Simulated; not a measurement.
Consider BaTe in the rock salt structure (space group Fm-3m, No. 225; a = 7.0647 Å). Axes: x, y, z lie along the cube axes.

The change: the cell is stretched by 2.76 % along z with no lateral relaxation; the atoms relax in the strained cell.

Level of theory: PBE, PAW, 420 eV (scalar-relativistic without spin-orbit coupling).

Task: Give the band edges at the high-symmetry points of the new zone, measured from its valence-band maximum.

Result: 
```json
[
 {"point": "Γ", "valence edge (eV)": "0.00", "conduction edge (eV)": "2.72"},
 {"point": "X", "valence edge (eV)": "-0.37", "conduction edge (eV)": "1.69"},
 {"point": "P", "valence edge (eV)": "-0.84", "conduction edge (eV)": "3.39"},
 {"point": "N", "valence edge (eV)": "-0.98", "conduction edge (eV)": "4.06"},
 {"point": "M", "valence edge (eV)": "-0.33", "conduction edge (eV)": "1.69"},
 {"point": "S", "valence edge (eV)": "-0.71", "conduction edge (eV)": "2.75"},
 {"point": "S₀", "valence edge (eV)": "-0.71", "conduction edge (eV)": "2.75"},
 {"point": "R", "valence edge (eV)": "-0.87", "conduction edge (eV)": "3.40"},
 {"point": "G", "valence edge (eV)": "-0.87", "conduction edge (eV)": "3.40"}
]
```

The gap is 1.69 eV, indirect, Γ → M.

With Te present, leaving out spin-orbit coupling can change the band edges. Whether these cells are dynamically stable was not tested. Labels are those of the standard path for the cell's own space group.
